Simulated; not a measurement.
**Layer couplings of Ge**

Some of 15 computed stackings. The model is E = E0 − Σ J_n ⟨s_i s_(i+n)⟩ a layer, n up to 3.

Levels used, each named beside its values: PBE (plane waves to 420 eV, PAW); HSE06 (plane waves to 420 eV, PAW). Geometries and values that name no level are of the first. Spin–orbit coupling is left out; PBE gaps are too small against experiment. HSE06 ran on meshes of its own (6×6×6); its edges and gaps are taken over the mesh and over extra points off it, mostly where PBE has its edges.

```csv
Hägg sequence,E − E(3C) (meV a layer)
--+-+-++,+26.1
----+-+,+20.0
---+,+17.1
--+-++,+23.0
--+,+23.0
-----+,+11.4
---++,+13.3
--++,+16.8
+,0.0
```

Problem. Fit the couplings to all stackings.

Solution. J1 = +17.8, J2 = -0.5, J3 = -0.1 meV, rms error 0.1 meV a layer.
